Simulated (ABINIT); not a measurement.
**Short convergence ladders for CuF (F-43m, 2 atoms in the cell)**

```xyz
2
Lattice="0.0000 2.4160 2.4160 2.4160 0.0000 2.4160 2.4160 2.4160 0.0000" Properties=species:S:1:pos:R:3 pbc="T T T"
Cu     0.0000     0.0000     0.0000
F      1.2080     1.2080     1.2080
```

Base method: PBEsol, PAW (JTH v2.0 PBE PAW, files made for PBE) (plane waves; ABINIT).

Base settings: pseudos = [Cu.GGA_PBE-JTH.xml, F.GGA_PBE-JTH.xml]; ecut = 816 eV; pawecutdg = 1633 eV; pawxcdev = 0; ixc = -116133; occopt = 7; tsmear = 0.1 eV; ngkpt = 6 6 6; nshiftk = 1; shiftk = 0 0 0.

The count of work is k-points × plane waves × bands × iterations; it is no time. Core times come from one kind of shared machine, to one figure; runs under 30 s give none.

**The k-point mesh**

Only quantities that move along the ladder and can be compared are tabulated.

```tsv
ngkpt	free energy less the last step's (meV/atom)	pressure (GPa)	count of work / last	core time / last (rough)
2 2 2	-36.01	-3.55	0.025	–
3 3 3	-3.95	-3.41	0.069	–
4 4 4	13.97	-3.36	0.13	0.4
6 6 6	-1.10	-3.64	0.26	0.5
7 7 7	-1.73	-3.63	0.36	0.6
9 9 9	0.73	-3.60	0.55	0.6
11 11 11	-0.18	-3.62	0.87	0.7
12 12 12	0.00	-3.62	1.0	1
```

Coarsest ngkpt that holds the free energy within 2 meV/atom of the last step, with all finer ones: 6 6 6, at 0.26 of the last step's count of work; the step before is off by 14 meV/atom.

Coarsest ngkpt that holds the pressure within 0.05 GPa of the last step, with all finer ones: 6 6 6, at 0.26 of the last step's count of work; the step before is off by 0.26 GPa.

**The k-point mesh at a smearing width of 0.05 eV**

In this ladder: tsmear = 0.05 eV.

The second cell is the first with its lattice scaled by 0.98.

Only quantities that move along the ladder and can be compared are tabulated.

```tsv
ngkpt	free energy less the last step's (meV/atom)	energy of the compressed cell less the first (meV/atom)	pressure (GPa)	count of work / last	core time / last (rough)
4 4 4	12.93	-2.68	-3.37	0.023	0.08
6 6 6	-0.21	-4.08	-3.66	0.044	0.08
9 9 9	0.39	-3.81	-3.62	0.091	0.1
11 11 11	-0.11	-3.95	-3.64	0.15	0.2
16 16 16	-0.04	-3.93	-3.63	0.40	0.3
23 23 23	0.00	-3.94	-3.63	1.0	1
```

Coarsest ngkpt that holds the energy of the compressed cell less the first within 1 meV/atom of the last step, with all finer ones: 6 6 6, at 0.044 of the last step's count of work and about 0.08 of the last step's time; the step before is off by 1.3 meV/atom.

Coarsest ngkpt that holds the free energy within 0.5 meV/atom of the last step, with all finer ones: 6 6 6, at 0.044 of the last step's count of work and about 0.08 of the last step's time; the step before is off by 13 meV/atom.

Coarsest ngkpt that holds the pressure within 0.1 GPa of the last step, with all finer ones: 6 6 6, at 0.044 of the last step's count of work and about 0.08 of the last step's time; the step before is off by 0.26 GPa.

**The SCF threshold**

In this ladder: tolvrs = default.

The mesh stays at the base's, so the ladder's end is converged at best in this setting alone.

Only quantities that move along the ladder and can be compared are tabulated.

| toldfe | pressure (GPa) | count of work / last |
|---|---|---|
| 0.0037 Ha | -4.65 | 0.24 |
| 3.7e-05 Ha | -3.38 | 0.29 |
| 3.7e-07 Ha | -3.54 | 0.35 |
| 3.7e-09 Ha | -3.64 | 0.44 |
| 3.7e-14 Ha | -3.64 | 1.0 |

Coarsest toldfe that holds the pressure within 0.05 GPa of the last step, with all finer ones: 3.7e-09 Ha, at 0.44 of the last step's count of work; the step before is off by 0.10 GPa.

On the base run: the starting cell comes from a database of computed structures (which also holds hypothetical and non-ambient phases and stackings), without a prior relaxation at this level. Its lattice was rescaled by up to half a per cent. Spin polarisation is off, so a magnetic state, if there is one, cannot be reached. The potentials were made for another functional than the one used. In the base run, with a pressure of about -4 GPa the cell is away from its equilibrium volume at this level. The run gives no clean gap (levels at the Fermi energy touch, overlap or are partly filled at this smearing), which alone does not show that the compound is a metal.
